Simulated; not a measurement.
```
CELL_PARAMETERS angstrom
      3.12195     0.00000     0.00000
     -1.56098     2.70369     0.00000
      0.00000     0.00000    53.03855
ATOMIC_POSITIONS crystal
  Al 0.00000 0.00000 0.99985
  N  0.00000 0.00000 0.03578
  Al 0.66667 0.33333 0.04729
  N  0.66667 0.33333 0.08344
  Al 0.33333 0.66667 0.09515
  N  0.33333 0.66667 0.13129
  Al 0.00000 0.00000 0.14299
  N  0.00000 0.00000 0.17892
  Al 0.33333 0.66667 0.19042
  N  0.33333 0.66667 0.22636
  Al 0.00000 0.00000 0.23788
  N  0.00000 0.00000 0.27382
  Al 0.33333 0.66667 0.28533
  N  0.33333 0.66667 0.32148
  Al 0.66667 0.33333 0.33318
  N  0.66667 0.33333 0.36912
  Al 0.33333 0.66667 0.38062
  N  0.33333 0.66667 0.41677
  Al 0.00000 0.00000 0.42848
  N  0.00000 0.00000 0.46463
  Al 0.66667 0.33333 0.47632
  N  0.66667 0.33333 0.51226
  Al 0.00000 0.00000 0.52376
  N  0.00000 0.00000 0.55970
  Al 0.66667 0.33333 0.57121
  N  0.66667 0.33333 0.60715
  Al 0.00000 0.00000 0.61866
  N  0.00000 0.00000 0.65481
  Al 0.33333 0.66667 0.66652
  N  0.33333 0.66667 0.70245
  Al 0.00000 0.00000 0.71395
  N  0.00000 0.00000 0.75011
  Al 0.66667 0.33333 0.76182
  N  0.66667 0.33333 0.79796
  Al 0.33333 0.66667 0.80966
  N  0.33333 0.66667 0.84559
  Al 0.66667 0.33333 0.85709
  N  0.66667 0.33333 0.89303
  Al 0.33333 0.66667 0.90454
  N  0.33333 0.66667 0.94048
  Al 0.66667 0.33333 0.95199
  N  0.66667 0.33333 0.98814
```

Computed with PBE (plane waves to 420 eV, PAW). Scalar-relativistic, without spin–orbit coupling; PBE gaps are too small against experiment. Its k-point mesh 9×9×1, Fermi–Dirac width 0.01 eV.

Q: Which polytype is this, and how does it compare with the cubic form?

A: AlN 21R (hcchhhc), stacking ACBABABCBACACABACBCBC, hexagonality 57 %, space group R3m (a stacking that need not occur in nature); -11.6 meV/atom against 3C, layer spacing over a = 0.8090 (ideal 0.8165).
